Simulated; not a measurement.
**Computed paths: interstitial Li in wurtzite AlN, charge state +1**

Defect: interstitial Li in wurtzite AlN, charge state +1. Calculation: PBE, PAW (plane waves to 420 eV).

Cell of 72 host sites held at the relaxed PBE lattice; the Γ point alone; Fermi-Dirac width 0.01 eV, spin-restricted; finite-size errors left in. No zero-point or tunnelling terms. The charge state is imposed; whether it is stable for some Fermi level was not computed. Sites that were not tried may lie lower.

Barriers: single points on a 2×2×2 k-point mesh shifted by half a step along c at the bands' geometries.

```json
[
 {"Route": "one Li atom jumps by itself", "Start site over the lowest site run (eV)": "0.00", "Hop (Å)": "2.50", "Forward barrier (eV)": "1.42", "Backward barrier (eV)": "1.42", "Neighbours at the start": "3 Al at 2.26, 3 Al at 2.36; 3 N at 1.93, 3 N at 2.48 Å", "Neighbours at the saddle": "3 Al at 2.02; 3 N at 1.83 Å", "Saddle order": "not checked, on a symmetry element", "Forward, on the band's own sampling (eV)": "1.42"}
]
```

Paths come from nudged elastic bands with a climbing image.  A band can be held on a symmetry element, so unchecked saddle points there may be too high. A further band (one Li atom jumps by itself, 3.13 Å) gave 1.66 eV forward on its own sampling, 1.66 eV above the lowest site run, but a shoulder points to a second hump between its images, so it is not taken as a result.
